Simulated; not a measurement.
We look at the energy to part O (C2/m) into free O2 molecules, per molecule. Reaction: 2 O (C2/m) → O2 (gas).

O (C2/m), 4 atoms in the cell; this is a structure built by hand that this text hasn't matched to a measured one; spin state with PBE: moments up on 2 and down on 2 atoms, net moment 0.0 μB a cell, k-point mesh 10×8×8 on the run's own vectors.
```xyz
4
Lattice="0.0000 -3.7477 0.0000 -4.3685 0.0000 0.7309 2.0628 0.0000 -3.9795" Properties=species:S:1:pos:R:3 pbc="T T T"
O     -0.6575    -1.8739    -1.9765
O      1.5673     0.0000    -3.6273
O     -3.8730     0.0000     0.3788
O     -1.6482    -1.8739    -1.2720
```
Directions of the spins with PBE, in the order of the atoms (0 for none): + - - +.

An isolated O2 molecule (triplet) in a box of 11 × 11 × 13 Å.

Computed with an electronic-structure code (plane waves, PAW), the program's default PAW set, cutoff 420 eV, 500 eV for r2SCAN. The structures are at rest with PBE+D3(BJ); other levels are single points on them, but for the row marked own geometry, where the solid, relaxed with r2SCAN+D4, goes from monoclinic C2/m to an orthorhombic cell (its shortest lattice vector shrinks from 3.75 to 3.45 Å). HSE06 runs on coarser k-point meshes, mended by the PBE difference between the two meshes. Neutral cells; Fermi-Dirac smearing of at most 0.05 eV in the solids, energies taken to zero width. In the other rows the lattices are those relaxed with PBE+D3(BJ), so at other levels the solids can be strained, which adds to the spread. A dispersion term (D3(BJ), or D4 for r2SCAN) was computed beside these levels and is taken off wherever the name lacks it. Nuclei at rest; no vibrational terms. No search over spin orders was made beyond those shown.

Levels: PBE, PBE+D3(BJ), r2SCAN, r2SCAN+D4, HSE06, r2SCAN+D4 (own geometry).

Is the change downhill or uphill at each level?

too close to call: PBE (0.03); uphill: PBE+D3(BJ) (0.14), r2SCAN (0.07), r2SCAN+D4 (0.12), r2SCAN+D4 (own geometry) (0.13); downhill: HSE06 (-0.07) (values in eV; within 0.05 eV of zero counts as too close to call). The levels shown span 0.21 eV, from HSE06 (-0.07) to PBE+D3(BJ) (0.14). They disagree on the sign.

The program is a code for electronic structure.
